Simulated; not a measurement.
Cell and atoms of molten selenium (Se$_{56}$): The frame is taken from the liquid, at a set temperature of 800 K (mean kinetic temperature of the stretch 814 K), run with the CHGNet potential and a short-range wall. The volume is set by the preparation, not predicted. It is a model cell: composition and starting density were chosen by hand, and all elements were melted together. Levels lie close to the Fermi energy in this frame, and no moments were tried. The stretch lasted under a few ps.

```
CELL_PARAMETERS angstrom
     11.92814     0.00000     0.00000
      0.00000    11.92814     0.00000
      0.00000     0.00000    11.92814
ATOMIC_POSITIONS crystal
  Se 0.00806 0.25874 0.13623
  Se 0.63979 0.73974 0.14192
  Se 0.53401 0.93760 0.53042
  Se 0.21811 0.61527 0.11626
  Se 0.25584 0.28311 0.80736
  Se 0.46212 0.09538 0.09138
  Se 0.18660 0.32498 0.08088
  Se 0.19428 0.03429 0.58827
  Se 0.44348 0.16810 0.42271
  Se 0.21447 0.98890 0.12490
  Se 0.28098 0.34867 0.23245
  Se 0.33266 0.01253 0.42325
  Se 0.02447 0.07881 0.37849
  Se 0.03512 0.88865 0.22127
  Se 0.67067 0.13104 0.00909
  Se 0.81529 0.56874 0.79832
  Se 0.68988 0.22889 0.31260
  Se 0.13618 0.51519 0.67235
  Se 0.77471 0.86481 0.78065
  Se 0.41872 0.60294 0.25562
  Se 0.03386 0.05873 0.82192
  Se 0.17461 0.49023 0.85142
  Se 0.85691 0.02367 0.43697
  Se 0.90399 0.68812 0.16732
  Se 0.78872 0.36551 0.22812
  Se 0.95041 0.23989 0.93637
  Se 0.41596 0.86264 0.72550
  Se 0.55666 0.57798 0.96382
  Se 0.29880 0.63410 0.79940
  Se 0.48343 0.78973 0.02274
  Se 0.04885 0.52482 0.12850
  Se 0.44028 0.59566 0.45690
  Se 0.17581 0.84455 0.64128
  Se 0.91116 0.73968 0.83327
  Se 0.91214 0.49175 0.57517
  Se 0.13558 0.77374 0.03080
  Se 0.57241 0.30823 0.58607
  Se 0.55285 0.96410 0.97556
  Se 0.73021 0.55968 0.05657
  Se 0.22885 0.84725 0.26040
  Se 0.34696 0.35743 0.63834
  Se 0.17799 0.60305 0.41134
  Se 0.95609 0.00768 0.66294
  Se 0.45643 0.39853 0.80305
  Se 0.26084 0.90009 0.83354
  Se 0.98513 0.31331 0.61934
  Se 0.60038 0.56227 0.34749
  Se 0.51513 0.21290 0.84600
  Se 0.60925 0.74984 0.57245
  Se 0.63613 0.94227 0.33529
  Se 0.79861 0.05414 0.81006
  Se 0.68769 0.42264 0.68469
  Se 0.62917 0.31545 0.96248
  Se 0.09699 0.43957 0.38288
  Se 0.89461 0.22906 0.47946
  Se 0.73817 0.80502 0.45235
```

All values below come from PBE, scalar-relativistic without spin-orbit coupling, PAW (unnamed code default set, large-core Se) (plane waves to 420 eV). Sampling: one k-point at (1/4, 1/4, 1/4); Fermi-Dirac width 0.1 eV; no spin polarisation. One k-point is coarse where levels lie close to the Fermi energy, as here: forces can move by some tenths of an eV/Å on a denser mesh.

Problem. What static pressure (without the ions' kinetic part) does the frame have on this sampling and cutoff?

Solution. 3.44 GPa

Problem. Give the forces on the atoms.

Solution. 
```
atom     Fx     Fy     Fz
----  -----  -----  -----
Se1   -1.27  -0.68  -0.91
Se2    0.54   0.54   0.54
Se3   -0.85   0.06   0.44
Se4    0.03   0.52  -0.64
Se5   -0.29  -0.12  -0.29
Se6   -0.87  -0.20   0.86
Se7   -0.46  -0.19  -1.98
Se8   -0.38  -0.50  -0.38
Se9    0.44   0.35  -0.09
Se10   1.09   1.37  -0.11
Se11   1.31  -0.05   2.26
Se12  -0.25  -0.01   0.13
Se13   1.43  -0.02  -1.47
Se14  -0.19  -0.30   0.37
Se15   1.90  -0.42   1.05
Se16   0.74   0.95   0.50
Se17  -0.08  -0.01  -0.05
Se18  -0.55   0.83  -2.33
Se19  -2.20  -0.11  -0.50
Se20   0.39  -0.23   0.56
Se21   1.98   0.92   2.50
Se22  -0.45  -0.02   2.06
Se23  -1.64  -1.36  -0.12
Se24   0.54  -0.57   0.08
Se25  -0.09   0.06  -0.15
Se26   0.55   0.12   0.87
Se27   1.64  -0.22   0.11
Se28  -0.82  -1.35  -0.85
Se29   0.50  -0.13   0.00
Se30  -0.13  -1.34   0.67
Se31  -1.55   0.08   0.15
Se32  -0.73  -0.05   0.07
Se33  -0.35   0.54   0.20
Se34   1.22  -1.25   0.62
Se35  -0.17  -0.05   0.20
Se36   0.22  -0.46  -0.85
Se37   0.24  -0.82  -1.36
Se38  -0.35  -0.12  -1.10
Se39  -0.24   0.71   0.05
Se40  -0.06   0.21   0.72
Se41   0.08  -0.55  -0.36
Se42   0.35   0.89   0.47
Se43  -0.31  -0.21  -1.89
Se44  -0.21   1.60   0.70
Se45  -0.78  -0.11   0.04
Se46   0.82   0.65   1.66
Se47   0.31  -0.32  -0.63
Se48  -0.39  -0.24  -0.66
Se49  -1.46  -0.02   1.70
Se50   0.02  -0.44   0.06
Se51  -0.77   0.56   0.38
Se52  -0.53   0.20  -0.32
Se53   0.82   1.32   0.23
Se54  -0.12  -0.38  -0.17
Se55  -0.73   0.32  -1.00
Se56   2.09   0.03  -2.03
```
(forces in eV/Å)
